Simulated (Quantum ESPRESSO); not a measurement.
# Sensitivity of a calculation on Si (Fd-3m, 2 atoms in the cell) to its settings

```
Si
1.0
   -2.72103     0.00000     2.72103
    0.00000     2.72103     2.72103
   -2.72103     2.72103     0.00000
Si
2
Cartesian
 -1.35364   1.37163   1.37851
  0.00688   0.01111   0.01799
```

Base run A: HSE06, PseudoDojo standard norm-conserving (PBE) pseudopotentials (Quantum ESPRESSO 7.5), self-consistent single point.

Its settings: ecutwfc = 40 Ry; occupations = smearing; smearing = gauss; degauss = 0.0036749 Ry; input_dft = hse; nqx1 = 4; nqx2 = 4; nqx3 = 4; potentials = {Si: Si.upf}; K_POINTS = automatic 4 4 4 0 0 0; conv_thr = 1e-10 Ry.

The starting cell comes from a database of computed structures (which also holds hypothetical and non-ambient phases and stackings), without a prior relaxation at this level. Its lattice was rescaled by a random factor within 2.5 % of one.

ΔF is the free energy per atom less that of run A. A dash stands where there is no value to compare (another energy zero or no entropy term, no result, no spin, no clean gap, or a mesh too coarse for one). Absolute energies have different zeros for different potentials, functionals, Hubbard and dispersion terms and are not compared across them.

Run A gave: gap on the mesh (eV) 1.285; k-points 36.

Runs:
- B: ecutwfc: 40 Ry → 50 Ry; input_dft: hse → default; nqx1: 4 → default; nqx2: 4 → default; nqx3: 4 → default; pseudopotentials: {Si: Si.upf} → {Si: Si.pbe-n-rrkjus_psl.1.0.0.UPF}; and 2 further keys [PBE]; both atoms shifted together to (0, 0, 0) and (1/4, 1/4, 1/4), the same crystal, but with symmetry that reduces the k-points of the same mesh
- C: input_dft: hse → pbe0 [PBE0]
- D: nqx1: 4 → 2; nqx2: 4 → 2; nqx3: 4 → 2; K_POINTS: automatic 4 4 4 0 0 0 → automatic 2 2 2 0 0 0
- E: nqx1: 4 → 3; nqx2: 4 → 3; nqx3: 4 → 3; K_POINTS: automatic 4 4 4 0 0 0 → automatic 3 3 3 0 0 0
- F: ecutwfc: 40 Ry → 32 Ry
- G: ecutwfc: 40 Ry → 36 Ry
- H: conv_thr: 1e-10 Ry → 7.3e-14 Ry

What does run C change against A?

The gap on the mesh goes from 1.285 to 1.990 eV.

```tsv
run	ΔF (meV/atom)	gap on the mesh (eV)	k-points
A	0.00	1.285	36
B	–	0.708	8
C	–	1.990	36
D	–	1.507	8
E	–	1.334	14
F	0.31	1.286	36
G	0.00	1.286	36
H	0.00	1.285	36
```
